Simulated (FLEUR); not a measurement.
FLEUR run on PtTe2 (P-3m1, 3 atoms in the cell): self-consistent single point.

Computed with PBE, all-electron FLAPW (FLEUR), scalar-relativistic valence in FLEUR.

The change in words: lattice scaled by 0.98. Reference geometry:
```xyz
3
Lattice="2.0150 -3.4901 0.0000 2.0150 3.4901 0.0000 0.0000 0.0000 5.2200" Properties=species:S:1:pos:R:3 pbc="T T T"
Te     2.0150     1.1634     1.3259
Te     2.0150    -1.1634     3.8941
Pt     0.0000     0.0000     0.0000
```

Reference input (self-consistent single point, DFT, PBE, all-electron FLAPW (FLEUR), scalar-relativistic valence): Kmax = 4.3 1/bohr; GmaxXC = 17.2 1/bohr; xcFunctional = pbe; jspins = 1; l_soc = F; mode = gauss; fermiSmearingEnergy = 0.00734986 Htr; mesh (inpgen div1-3) = 10 10 7; inpgen gamma flag = true; Gmax = 17.2 1/bohr; numbands = 0; maxIterBroyd = 15. This run's input differs from it in these lines:

```diff
@@ -3,5 +3,5 @@
 &input film=f /
-3.8077981426 -6.5952998480 0.0000000000
-3.8077981426 6.5952998480 0.0000000000
-0.0000000000 0.0000000000 9.8643703705
+3.7316423257 -6.4633941039 0.0000000000
+3.7316423257 6.4633941039 0.0000000000
+0.0000000000 0.0000000000 9.6670829631
 1.0
@@ -44,5 +44,5 @@
          <bravaisMatrix>
-            <row-1>    3.8077981425999998    -6.5952998479999998     0.0000000000000000</row-1>
-            <row-2>    3.8077981425999998     6.5952998479999998     0.0000000000000000</row-2>
-            <row-3>    0.0000000000000000     0.0000000000000000     9.8643703704999997</row-3>
+            <row-1>    3.7316423257000002    -6.4633941038999998     0.0000000000000000</row-1>
+            <row-2>    3.7316423257000002     6.4633941038999998     0.0000000000000000</row-2>
+            <row-3>    0.0000000000000000     0.0000000000000000     9.6670829631000004</row-3>
          </bravaisMatrix>
```

Output (repeated stretches shortened):

```
 Iteration:     1   Distance:      10.59097472 me/bohr^3
 Iteration:     2   Distance:       9.37640754 me/bohr^3
 Iteration:     3   Distance:       4.71056733 me/bohr^3
 Iteration:     4   Distance:       2.00773777 me/bohr^3
 Iteration:     5   Distance:       1.46843141 me/bohr^3
   [... 10 lines left out ...]
 Iteration:    16   Distance:       0.00013251 me/bohr^3
 Iteration:    17   Distance:       0.00008443 me/bohr^3
 Iteration:    18   Distance:       0.00003784 me/bohr^3
 Iteration:    19   Distance:       0.00000710 me/bohr^3
 Reset of history
 Run finished successfully
 Stop message:
   Structural relaxation: new displacements generated

[file out, last iteration]
             iter=     20
[...]
          total density-effective poten   -5.5055543809E+04
          total charge density-energy d   -7.0985041701E+02
 Updated energy parameters for spin:           1
[...]
 fermi energy and band-weighting factors:

[...]
FERMIE:
          first approx. to ef    (T=0)  :   0.428481 htr   (energy of the highest occ. eigenvalue)
          number of occ. states  (T=0)  :       1917
          first approx. to seigv (T=0)  : -23.741697 htr
          sum of weights of occ. states :  24.004286
          sum of semicore charge        :   0.000000 e
          fermi energy=   0.42745 har   work function= -11.63156 ev
          number of valence electrons=  48.00000
   [... lines left out ...]
          total moment                 =     0.00000
 Direct bandgap for spin            1 :    1.0501866688707118E-002  Htr
   [... lines left out ...]
          total charge for spin  1=  182.000000
          interst. charge =       7.769015
          mt charge=             49.116004   75.998978
          total charge  =  182.000000
          zc=   182.000000     qfix=    1.000000
     t o t a l  e n e r g y
          sum of eigenvalues =            -19567.8702923822
          density-effective potential i   -55055.5438092633
          charge density-ex.-corr.energ     -709.8504170088
```

The run converged in 19 iterations. FLEUR gives forces in its relaxation mode, with a further iteration, so its stop message speaks of a relaxation. Against the reference run the total energy goes up by 89.8 meV/atom and the largest force goes from 0.611 to 1.369 eV/Å.

The starting cell has typed, rounded lattice constants, without a prior relaxation at this level. For this run, on top of that: lattice scaled by 0.98. Spin-orbit coupling is off. Spin polarisation is off. Values depend on the basis (sphere radii, cutoffs, local orbitals), which need not be converged. Forces in this geometry exceed 1 eV/Å. The log's line on a gap gives a spacing of levels on this mesh, which the program prints for metals too.

Cost on one core of a shared machine: roughly 5 min.
